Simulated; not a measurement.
```yaml
crystal:
  lattice:
    - [0.00476, 4.64566, 4.63766]
    - [4.64566, 0.00476, 4.63766]
    - [4.65042, 4.65042, 0.00000]
  atoms:
    - { symbol: Zr, position: [0.00000, 0.00000, 0.00000] }
    - { symbol: Zr, position: [0.00000, 0.00000, 0.50000] }
    - { symbol: Zr, position: [0.00000, 0.50000, 0.00000] }
    - { symbol: Ta, position: [0.00000, 0.50000, 0.50000] }
    - { symbol: Zr, position: [0.50000, 0.00000, 0.00000] }
    - { symbol: Ta, position: [0.50000, 0.00000, 0.50000] }
    - { symbol: Zr, position: [0.50000, 0.50000, 0.00000] }
    - { symbol: Zr, position: [0.50000, 0.50000, 0.50000] }
    - { symbol: C, position: [0.25000, 0.25000, 0.25955] }
    - { symbol: C, position: [0.25000, 0.25000, 0.74045] }
    - { symbol: C, position: [0.24450, 0.74450, 0.25550] }
    - { symbol: C, position: [0.25550, 0.75550, 0.74450] }
    - { symbol: C, position: [0.74450, 0.24450, 0.25550] }
    - { symbol: C, position: [0.75550, 0.25550, 0.74450] }
    - { symbol: C, position: [0.75000, 0.75000, 0.25955] }
    - { symbol: C, position: [0.75000, 0.75000, 0.74045] }
```

The mixing enthalpy is taken against the end members in the rock salt type, relaxed in the same cell and mesh.

Method: PBE (plane waves to 420 eV, PAW). Spin–orbit coupling is left out; the runs are not spin-polarised. Its k-point mesh 5×5×5, Fermi–Dirac width 0.05 eV.

Task: Give the composition and order of this alloy cell, and its volume, bond lengths and mixing enthalpy.

Result: A 16-atom cell of (Zr,Ta)C started in the rock salt structure, site fractions Zr 0.750, Ta 0.250, short-range order -0.11 in the first shell of the mixed sites (0 is random, a negative value favours unlike neighbours), space group Cmmm at the end, an ordered arrangement that its symmetry holds.
```
Property                                                                                          Result
----------------------------------------------------------  --------------------------------------------
volume per atom                                                                                 12.51 Å³
C–Zr bonds                                                  2.338 Å on average, from 2.320 to 2.370 (36)
C–Ta bonds                                                  2.275 Å on average, from 2.268 to 2.279 (12)
mixing enthalpy per site of the mixed sublattice                                                 -66 meV
departure of the mean lattice parameter from Vegard's line                                        -0.2 %
```
